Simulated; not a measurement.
**A computed series for BeSe: response to strain**

Consider BeSe in the zinc blende structure (space group F-43m, No. 216; a = 5.129 Å). Axes: x, y, z lie along the cube axes.

Strains are applied to the cell and any free atomic positions relax; under biaxial strain the out-of-plane vector relaxes too.

Calculations: plane-wave PAW DFT at the PBEsol level (unnamed code 420 eV), no spin-orbit coupling.

Candidates:
(a) biaxial strain +2.50 %, plane normal [111], relaxed out of plane
(b) biaxial strain −2.08 %, plane normal [111], relaxed out of plane
(c) biaxial strain −2.50 %, plane normal [111], relaxed out of plane
(d) biaxial strain +1.25 %, plane normal [111], relaxed out of plane
(e) biaxial strain +0.83 %, plane normal [111], relaxed out of plane

Notes on the quantities. in-plane stress: mean in-plane stress (compression positive).

Problem. Order them by in-plane stress, highest first.

Solution. (c) biaxial strain −2.50 %, plane normal [111], relaxed out of plane (+5.2 GPa), (b) biaxial strain −2.08 %, plane normal [111], relaxed out of plane (+4.3 GPa), (e) biaxial strain +0.83 %, plane normal [111], relaxed out of plane (-1.5 GPa), (d) biaxial strain +1.25 %, plane normal [111], relaxed out of plane (-2.3 GPa), (a) biaxial strain +2.50 %, plane normal [111], relaxed out of plane (-4.3 GPa)

Whether these cells are dynamically stable was not tested.
